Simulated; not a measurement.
## Generalised stacking-fault line: Be (hcp), prismatic {10-10} plane, cut in the gap of 0.65 Å, slip along 1/3<11-20>

Method: PBE (plane waves to 420 eV, PAW).

One fault in a tilted periodic cell of 16 layers (15.691 Å high, held); atoms relax along the normal alone, which with the held height raises the peaks somewhat. Slip vector 2.265 Å long. k-points: Γ-centred 18×11×3 mesh; occupations: Fermi-Dirac, 0.10 eV; spin polarisation not allowed. Spin-orbit coupling is left out.

```
fraction of slip  γ (mJ/m²)
----------------  ---------
0.000                     0
0.083                   209
0.167                   748
0.250                  1441
0.333                  2069
0.417                  2427
0.500                  2540
0.583                  2421
0.667                  2062
0.750                  1436
0.833                   743
0.917                   206
```

```yaml
highest_fault_energy_on_the_line: 2540 mJ/m² at 0.50 of the slip
inner minima (faults that can rest on this line): none on the points computed
steepest rise (ideal shear stress of rigid slip, from neighbouring points): 37 GPa
pressure_of_the_held_cell_at_the_peak: 3.25 GPa
```
